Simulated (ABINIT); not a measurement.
ABINIT run on SrS (Fm-3m, 2 atoms in the cell): self-consistent single point.

Method: LDA (PW92), PAW (JTH v2.0 LDA PAW) (plane waves; ABINIT).

```
SrS
1.0
    0.00000     2.96021     2.96021
    2.96021     0.00000     2.96021
    2.96021     2.96021     0.00000
Sr S
1 1
Direct
  0.00000   0.00000   0.00000
  0.50000   0.50000   0.50000
```

Reference input (self-consistent single point, DFT, LDA (PW92), plane waves, PAW (JTH v2.0 LDA PAW)): pseudos = [Sr.LDA_PW-JTH.xml, S.LDA_PW-JTH.xml]; ecut = 42 Ry; pawecutdg = 84 Ry; pawxcdev = 0; occopt = 1; ngkpt = 8 8 8; nshiftk = 1; shiftk = 0 0 0; potentials = JTH v2.0 LDA PAW; nband = 10; kptopt = 1; nstep = 60. This run's input differs from it in these lines:

```diff
@@ -22,3 +22,3 @@
 kptopt 1
-ngkpt 8 8 8
+ngkpt 5 5 5
 nshiftk 1
```

Log, with long lists cut:

```
--- !BeginCycle
solver: {iscf: 17, nstep: 60, nline: 4, wfoptalg: 10, }
tolerances: {tolvrs: 1.00E-12, }
...

     iter   Etot(hartree)      deltaE(h)  residm     nres2
 ETOT  1  -41.705052205288    -4.171E+01 4.507E-02 4.909E+00
 ETOT  2  -41.701318371457     3.734E-03 2.714E-03 1.064E+00
 ETOT  3  -41.699569050268     1.749E-03 6.747E-04 1.662E-01
 ETOT  4  -41.699409351477     1.597E-04 1.624E-04 1.831E-03
 ETOT  5  -41.699407679543     1.672E-06 8.224E-05 2.232E-04
   [... 3 lines left out ...]
 ETOT  9  -41.699408174256     1.559E-10 1.164E-05 4.208E-10
 ETOT 10  -41.699408174260    -4.199E-12 1.195E-05 7.953E-11
 ETOT 11  -41.699408174260     9.948E-14 5.938E-06 3.839E-12
 ETOT 12  -41.699408174260    -1.421E-14 6.129E-06 5.503E-14
 At SCF step   12       nres2   =  5.50E-14 < tolvrs=  1.00E-12 =>converged.

 Cartesian components of stress tensor (hartree/bohr^3)
  sigma(1 1)=  1.79981761E-05  sigma(3 2)=  0.00000000E+00
  sigma(2 2)=  1.79981761E-05  sigma(3 1)=  0.00000000E+00
  sigma(3 3)=  1.79981761E-05  sigma(2 1)=  0.00000000E+00

 ----iterations are completed or convergence reached----

 reduced coordinates (array xred) for    2 atoms
       0.000000000000      0.000000000000      0.000000000000
       0.500000000000      0.500000000000      0.500000000000
 cartesian forces (eV/Angstrom) at end:
    1     -0.00000000000000    -0.00000000000000    -0.00000000000000
    2     -0.00000000000000    -0.00000000000000    -0.00000000000000
 frms,max,avg= 0.0000000E+00 0.0000000E+00   0.000E+00  0.000E+00  0.000E+00 e/A
   [... lines left out ...]
 Fermi (or HOMO) energy (eV) =   4.07448   Average Vxc (eV)=  -9.72434
   [... lines left out ...]
local_psp           : -2.47771211639046E+01
total_energy        : -4.16994081933443E+01
total_energy_eV     : -1.13469860308392E+03
...

-Cartesian components of stress tensor (GPa)         [Pressure= -5.2952E-01 GPa]
- sigma(1 1)=  5.29524533E-01  sigma(3 2)=  0.00000000E+00
- sigma(2 2)=  5.29524533E-01  sigma(3 1)=  0.00000000E+00
- sigma(3 3)=  5.29524533E-01  sigma(2 1)=  0.00000000E+00

 Calculation completed.
```

The run converged in 12 iterations. Against the reference run the free energy goes up by 1.0 meV/atom, the pressure moves little (-0.55 to -0.53 GPa) and the gap on the mesh goes from 2.162 to 2.295 eV.

The starting cell comes from a database of computed structures (which also holds hypothetical and non-ambient phases and stackings), without a prior relaxation at this level. Its lattice was rescaled by a random factor within 2.5 % of one. Another mesh or the band path of this cell gives a smaller gap, so this value is not converged in the mesh.
